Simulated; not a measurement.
Worked example: self-consistent single point of a (001) slab of VBr2 (cut from a parent of space group no. 164; 6 atoms in the cell) in the unnamed code.

Method: PBEsol, default PAW files made with PBE (plane waves; the unnamed code).

The change in words: vacuum of 3 angstrom (first run: 14 Å). Reference geometry:
```xyz
6
Lattice="3.8350 0.0000 0.0000 -1.9175 3.3212 0.0000 0.0000 0.0000 23.3728" Properties=species:S:1:pos:R:3 pbc="T T T"
V      0.0000     0.0000     8.4704
Br     0.0000     2.2142     9.9408
Br     1.9175     1.1071     7.0000
V      0.0000     0.0000    14.9025
Br     0.0000     2.2142    16.3728
Br     1.9175     1.1071    13.4321
```
Moments meant for the start (each program seeds them in its own way; μB, in the order of the atoms V Br Br V Br Br): 2.0 0.0 0.0 2.0 0.0 0.0.

Reference input (self-consistent single point, DFT, PBEsol, plane waves, default PAW files made with PBE): basis.ecutwfc = 420 eV; kpoints.mp_grid.grid = 5 5 1; hamiltonian.xc = pbesol; hamiltonian.pseudopotentials = {kind: paw} (the program's default PAW files); magnetization.spin_polarized = true; scf.occupations.method = fermi_dirac; scf.occupations.width = 0.05 eV. This run's input differs from it in these lines:

Unnamed-code input:
```diff
@@ -5,10 +5,10 @@
     - [-1.917515, 3.321234, 0.000000]
-    - [0.000000, 0.000000, 23.372820]
+    - [0.000000, 0.000000, 12.372828]
   atoms:
-    - { symbol: V, position_ang: [0.000000, 0.000000, 8.470403], spin: 2.0 }
-    - { symbol: Br, position_ang: [-0.000002, 2.214157, 9.940811] }
-    - { symbol: Br, position_ang: [1.917518, 1.107077, 6.999996] }
-    - { symbol: V, position_ang: [0.000000, 0.000000, 14.902510], spin: 2.0 }
-    - { symbol: Br, position_ang: [-0.000002, 2.214157, 16.372824] }
-    - { symbol: Br, position_ang: [1.917518, 1.107077, 13.432103] }
+    - { symbol: V, position_ang: [0.000000, 0.000000, 2.970407], spin: 2.0 }
+    - { symbol: Br, position_ang: [-0.000002, 2.214157, 4.440818] }
+    - { symbol: Br, position_ang: [1.917518, 1.107077, 1.499995] }
+    - { symbol: V, position_ang: [0.000000, 0.000000, 9.402508], spin: 2.0 }
+    - { symbol: Br, position_ang: [-0.000002, 2.214157, 10.872833] }
+    - { symbol: Br, position_ang: [1.917518, 1.107077, 7.932109] }
 basis:
```

Log, with long lists cut:

```
SCF iter   1: F=—  HF=-16724.105761 eV  |F-HF|=—  |Δ(HF+E_count)|=         —  Δρ=1.04e-1 (↑1.04e-1 ↓1.89e-2)  dr2=3.73e1  dr2_m=3.65e0  M=6.000 μB ∫|m|=6.998 μB  β_m=0.30  ethr=3.10e-3  ⟨swp⟩=8.4  Hψ=1631  notcnv=0
Mixer restart at iter 1: flushing history
all-band conjugate gradients solve this SCF's bands
preconditioner: auto → Resta (q_TF=auto, 2.282 Å⁻¹)
   [... lines left out ...]
SCF iter   9: F=—  HF=-16720.995758 eV  |F-HF|=—  |Δ(HF+E_count)|=   6.44e-6  Δρ=8.18e-6 (↑8.18e-6 ↓6.14e-6)  dr2=4.57e-7  dr2_m=7.89e-9  M=6.000 μB ∫|m|=6.360 μB  β_m=0.99  ethr=7.98e-9  ⟨swp⟩=2.0  Hψ=514  notcnv=0  defer=5
SCF iter  10: F=-16720.995759 eV  HF=-16720.995759 eV  |F-HF|=2.94e-8  |Δ(HF+E_count)|=   7.94e-7  Δρ=1.88e-6 (↑1.88e-6 ↓1.88e-6)  dr2=4.31e-8  dr2_m=8.93e-10  M=6.000 μB ∫|m|=6.360 μB  ethr=1.85e-10  ⟨swp⟩=8.5  Hψ=1733  notcnv=0
SCF 1 converged in 10 iterations: F = -16720.995759 eV  dr2 = 4.31e-8
Magnetization: 6.0000 μB (30.0000 up, 24.0000 down)
Absolute magnetization: 6.3594 μB (∫|ρ↑−ρ↓|, with the PAW one-centre terms)
Spin contamination: 0.0428 ħ² per cell (⟨S²⟩ above its minimum at these occupations)
Per-site moments (μB) at R_I (Å): [(2.5634922485081533, 1.0963867225847046), (-0.026903898913798956, 1.096395051854575), (-0.027756593224442558, 1.0963867225847046), (2.5634922485081537, 1.0963867225847048), (-0.02775659322444263, [...]
Free energy (F): -16720.995759 eV
Internal energy: -16720.995725 eV  (E = F + TS)
E sigma→0 (E₀):  -16720.995742 eV
Entropy (-TS):   -0.000033 eV (-0.006 meV/atom)
Fermi energy:    6.836117 eV
--- Forces (eV/Å), atoms counted from 1 ---
  atom   1  V      0.00000000     0.00000000    -0.00344227
   [... lines left out ...]
  atom   6  Br    -0.00000000     0.00000000     0.47078360
--- Stress (GPa, compression-positive) ---
       -3.046466       0.000000       0.000000
        0.000000      -3.046466      -0.000000
       -0.000000      -0.000000      -2.538491
  P = ⅓ Tr σ = -2.8771 GPa (-28.771 kbar)
  The stress holds the Pulay correction. Without it, at fixed plane waves, as pw.x and ABINIT print it: P = -2.8981 GPa
```

The run converged in 10 iterations. At a vacuum of 3 Å the periodic images sit closer together than the two layers inside the slab do, so this is in effect a compressed layered crystal. Its forces, stress and Fermi energy are not those of an isolated slab.

The starting cell comes from a database of computed structures (which also holds hypothetical and non-ambient phases and stackings), without a prior relaxation at this level. The slab is cut from that crystal, and its faces are unrelaxed. Its lattice was rescaled by up to half a per cent. The magnetic order is ferromagnetic, as in the typed start. With one V atom per layer, the cell cannot hold antiferromagnetic order within a layer, and other orders were not searched systematically.

These are the values that this program gave, and no reference: magnetic slabs can end in a higher state.
